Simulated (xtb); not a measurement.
xtb 6.7.1, GFN1-xTB: Ga(Me)(OH)2(NH3) (N.[CH3][Ga]([OH])[OH]), 13 atoms. The geometry is a generated start, not checked to be a minimum at this level.

| Quantity | Value |
|---|---|
| run flags | --grad |
| method | GFN1-xTB |
| --acc | 1 (default) |
| --etemp (K) | 300 (default) |
| basis functions | 42 |
| valence electrons | 32 |

```xyz
13

Ga    -0.2689     0.2175     0.4414
C      1.7145     0.5876     0.5699
H      2.2678    -0.3469     0.6296
H      1.9466     1.1675     1.4639
H      2.0731     1.1485    -0.2921
O     -0.9902    -1.1154     1.3487
H     -1.5224    -0.9948     2.1303
O     -1.4498     1.4851     0.0813
H     -1.2664     2.4069    -0.0637
N     -0.5358    -0.9721    -1.3982
H     -1.4922    -0.7417    -1.6560
H     -0.5321    -1.9200    -1.0337
H      0.0557    -0.9223    -2.2214
```

One run each on 1 thread. Values of broydamp tried: 0.02, 0.05, 0.1, 0.2, 0.4 (default), 0.6, 0.8, 1.

Q: Which value of broydamp needs the fewest SCC iterations, and what happens away from it?

A: Fewest SCC iterations, within one of each other: 0.4 (default) with 9, 0.6 with 10. The count rises to 16 at 0.02. All converge to one solution.

| broydamp | SCC iterations | end |
|---|---|---|
| 0.02 | 16 | same solution |
| 0.05 | 15 | same solution |
| 0.1 | 13 | same solution |
| 0.2 | 12 | same solution |
| 0.4 (default) | 9 | same solution |
| 0.6 | 10 | same solution |
| 0.8 | 11 | same solution |
| 1 | 12 | same solution |
